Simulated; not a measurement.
# Spinel ZnAl₂O₄

Computed with PBE0 (plane waves, PAW).

Numerical settings: plane-wave cutoff 460 eV, 6×6×6 k mesh, Fermi–Dirac smearing 0.01 eV, scalar-relativistic PAW data made under PBE.

Cell (measured lattice):

```yaml
crystal:
  lattice:
    - [0.00000, 4.04415, 4.04415]
    - [4.04415, 0.00000, 4.04415]
    - [4.04415, 4.04415, 0.00000]
  atoms:
    - { symbol: Al, position: [0.62500, 0.12500, 0.62500] }
    - { symbol: Al, position: [0.12500, 0.62500, 0.62500] }
    - { symbol: Al, position: [0.62500, 0.62500, 0.12500] }
    - { symbol: Al, position: [0.62500, 0.62500, 0.62500] }
    - { symbol: Zn, position: [0.00000, 0.00000, 0.00000] }
    - { symbol: Zn, position: [0.25000, 0.25000, 0.25000] }
    - { symbol: O, position: [0.38946, 0.83162, 0.38946] }
    - { symbol: O, position: [0.41838, 0.86054, 0.86054] }
    - { symbol: O, position: [0.38946, 0.38946, 0.83162] }
    - { symbol: O, position: [0.86054, 0.41838, 0.86054] }
    - { symbol: O, position: [0.38946, 0.38946, 0.38946] }
    - { symbol: O, position: [0.86054, 0.86054, 0.86054] }
    - { symbol: O, position: [0.83162, 0.38946, 0.38946] }
    - { symbol: O, position: [0.86054, 0.86054, 0.41838] }
```

For spinel ZnAl₂O₄, the band gap is 6.68 eV (direct).

Note: cell and atoms aren't relaxed at this level (largest force component 0.05 eV/Å, pressure -0.6 GPa).

The computed numbers hold no vibrational or temperature effects.

The program is a code for electronic structure.
